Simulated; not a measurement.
AlAs: alloy series

The reference is AlAs in the zinc blende structure (space group F-43m, No. 216).

```
AlAs
1.0
    0.00000     2.83713     2.83713
    2.83713     0.00000     2.83713
    2.83713     2.83713     0.00000
As Al
1 1
Direct
  0.75000   0.75000   0.75000
  0.00000   0.00000   0.00000
```

The other end (x = 1) is GaAs in the zinc blende structure (space group F-43m, No. 216): 22.66 Å³/atom, gap 0.42 eV (both with PBEsol, spin-orbit coupling left out; PBEsol gaps are too small).

Ga replaces a fraction x of Al; each row is one arrangement (x, atoms in the cell, starting space group or random), fully relaxed.

Levels (PAW, earlier PAW set): PBEsol (420 eV, spin-orbit coupling left out); HSE06 (420 eV, no spin-orbit coupling); PBEsol+SOC (420 eV, with spin-orbit coupling).

Band gaps by level, all at the geometries relaxed with PBEsol:

```
case                           PBEsol    HSE06  PBEsol+SOC
----------------------------  -------  -------  ----------
base                          1.34 eV  2.09 eV     1.25 eV
x(Ga) = 0.25, 8 atoms, P-4m2  1.33 eV  2.07 eV     1.23 eV
x(Ga) = 0.667, 6 atoms, Imm2  0.89 eV  1.85 eV     0.79 eV
```

Single points use the geometry relaxed with PBEsol. HSE06 was sampled on its mesh, a few special points and the semilocal edge points, so its gap is an upper bound. Differences between runs with and without spin-orbit coupling are approximate. These are small ordered cells, not random alloys; other orderings at the same x differ. Stability against distortions was not tested.
